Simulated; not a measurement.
Take HfC in the rock salt structure (space group Fm-3m, No. 225; a = 4.652 Å) as the base. Axes: x, y, z lie along the cube axes.

(Cell as relaxed with PBE.)

Levels (PAW): PBE (420 eV, spin-orbit coupling left out); r2SCAN (500 eV, without spin-orbit coupling).

Each level relaxes its own structure.

```tsv
base	PBE	r2SCAN
volume per atom	12.58 Å³	12.49 Å³
lattice parameter a	4.652 Å	4.641 Å
band gap	zero	zero
```

The change: a free-standing slab of 3 layers (6 atoms, 2 a layer) is cut normal to the z axis, with 15 Å of vacuum and the in-plane cell held at bulk.

| quantity | PBE | r2SCAN |
|---|---|---|
| excess energy per area of both faces (slab less bulk energy over the cell's area: twice a surface energy) (uncertain by up to 0.09 J/m²) | 3.5 J/m² | ? |
| shortest interatomic distance | 2.238 Å | ? |
| band gap | zero | ? |

Given the PBE results, estimate those of r2SCAN.


- excess energy per area of both faces (slab less bulk energy over the cell's area: twice a surface energy) (uncertain by up to 0.09 J/m²), r2SCAN: 3.8 J/m²
- shortest interatomic distance, r2SCAN: 2.233 Å
- band gap, r2SCAN: zero

PBE's excess energy per area of both faces lies 0.3 J/m² below r2SCAN's; PBE's shortest interatomic distance lies 0.005 Å above r2SCAN's (0.2 %); the two agree on the band gap. Neither level is exact; r2SCAN is the comparison here, not a measurement.

Slab and bulk use different k-meshes, which limits the precision of the excess energy. Stability against distortions was not tested. The final runs are not spin-polarised.
